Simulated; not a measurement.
Consider a 16-atom cell of (Zn,Sn)N started in the wurtzite structure, site fractions Zn 0.500, Sn 0.500, short-range order -0.17 among the nearest mixed sites (0 is random, a negative value favours unlike neighbours), space group P1 at the end. Its start:

```xyz
16
Lattice="6.8256 0.0011 0.0000 0.0009 5.9132 -0.0003 0.0000 -0.0003 5.5195" Properties=species:S:1:pos:R:3 pbc="T T T"
Sn     0.0431     1.9996    -0.0346
Zn     3.3597     2.0618    -0.0109
Zn     1.7739     4.8941     0.0318
Sn     5.0664     4.8536    -0.0049
Sn     1.7453     0.9061     2.7489
Sn     5.0792     0.9682     2.7257
Zn     3.3426     3.9597     2.7937
Zn     0.0645     4.0268     2.7582
N      0.0007     1.9855     2.0981
N      3.4107     1.9810     2.0649
N      1.7067     4.9064     2.0534
N      5.1309     4.9128     2.0986
N      1.7198     0.9794     4.8551
N      5.1191     0.9907     4.8591
N      3.3940     3.9256     4.8121
N      0.0043     3.9587     4.8291
```

Levels used, each named beside its values: PBE (plane waves to 420 eV, PAW); HSE06 (plane waves to 420 eV, PAW). Geometries and values that name no level are of the first. Scalar-relativistic, without spin–orbit coupling. Its k-point mesh 3×4×4, Fermi–Dirac width 0.01 eV. HSE06 ran on meshes of its own (2×3×3); its edges and gaps are taken over the mesh and over extra points off it, mostly where PBE has its edges.

Predict the alloy's volume, bond lengths and gap.

The volume per atom is 13.99 Å³ and the N–Sn bonds (within 1.22 times the sum of covalent radii) is 2.099 Å on average, from 2.038 to 2.163 (16). The N–Zn bonds (within 1.22 times the sum of covalent radii) is 2.076 Å on average, from 2.000 to 2.174 (16). The PBE gap over the mesh and listed points off it is 0.05 eV. The HSE06 gap (2×3×3 mesh) is 0.74 eV.
